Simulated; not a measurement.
For HgTe (model structure, started from the cinnabar type, P3₂21, No. 154, 6 atoms in the cell), PBE (plane waves, PAW) gives:

```
Property                          Result
------------------------------  --------
equilibrium lattice constant a   4.732 Å
lattice parameter c             10.408 Å
```

What does PBE-D3(BJ) (PAW) give for the same quantities?


- lattice constant a: 4.525 Å (decreases by 4.4 %)
- lattice parameter c: 10.246 Å (decreases by 1.6 %)

Changes are worked out from the printed values.

Unless a cell is named, each level is at its own relaxed cell (PBE 33.63, PBE-D3(BJ) 30.28 Å³/atom).

Levels without +SOC leave out spin–orbit coupling, which shifts energies and cells of such heavy elements.

The program's density-functional and Hartree–Fock values are scalar-relativistic unless marked +SOC, with PAW data made under PBE.

A model structure was made by putting elements into a prototype or built by hand; it is no filed structure, need not be a known phase, and can be a saddle point held by its symmetry.

The program is a code for electronic structure.
